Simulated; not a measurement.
Subject: the reaction energy. Reaction: 16 C (graphite) + H (atom) → HC16 (Cm). Negative: the products are lower in energy.

HC16 (Cm), 17 atoms in the cell; this is a structure built by hand that this text hasn't matched to a measured one, k-point mesh 8×8×5 on the run's own vectors. It was run without spin polarisation, though a single H bound to a graphene layer tends to leave a magnetic moment, so a magnetic state may lie lower.
```
CELL_PARAMETERS angstrom
     -4.28312     2.47252    -0.00356
     -4.28312    -2.47252    -0.00356
     -1.42135     0.00000     6.90232
ATOMIC_POSITIONS crystal
  C  0.99016 0.99016 0.01154
  C  0.15343 0.15343 0.05201
  C  0.91596 0.91596 0.53359
  C  0.08293 0.08293 0.53315
  C  0.99018 0.50004 0.01128
  C  0.15818 0.66118 0.01113
  C  0.91592 0.41667 0.53378
  C  0.08277 0.58293 0.53369
  C  0.50004 0.99018 0.01128
  C  0.66118 0.15818 0.01113
  C  0.41667 0.91592 0.53378
  C  0.58293 0.08277 0.53369
  C  0.49249 0.49249 0.01716
  C  0.66116 0.66116 0.01105
  C  0.41643 0.41643 0.53243
  C  0.58293 0.58293 0.53361
  H  0.12659 0.12659 0.21611
```

C (graphite, P6₃/mmc), 4 atoms in the cell, k-point mesh 18×18×6 on the run's own vectors. Conventional cell: a = 2.465 Å, b = 2.465 Å, c = 6.728 Å, α = 90.00°, β = 90.00°, γ = 120.00°.

An isolated H atom (doublet) in a box of 11 × 11 × 12 Å.

All numbers come from an electronic-structure code, plane waves with PAW, the program's default PAW set, cutoff 420 eV. The structures are at rest with PBE+D3(BJ); other levels are single points on them. Neutral cells; Fermi-Dirac smearing of at most 0.05 eV in the solids, energies taken to zero width. The lattices are those relaxed with PBE+D3(BJ), so at other levels the solids can be strained. Larger cells are relaxed on a coarser mesh till forces fall under 0.03 eV/Å, which some starts already meet. A dispersion term (D3(BJ), or D4 for r2SCAN) was computed beside these levels and is taken off wherever the name lacks it. Static lattices, no vibrational contributions. Cells are local rest points, mostly with their start's symmetry.

Estimate the value that PBE returns for this input.

-0.69 eV, for 16 C (graphite) + H (atom) → HC16 (Cm).
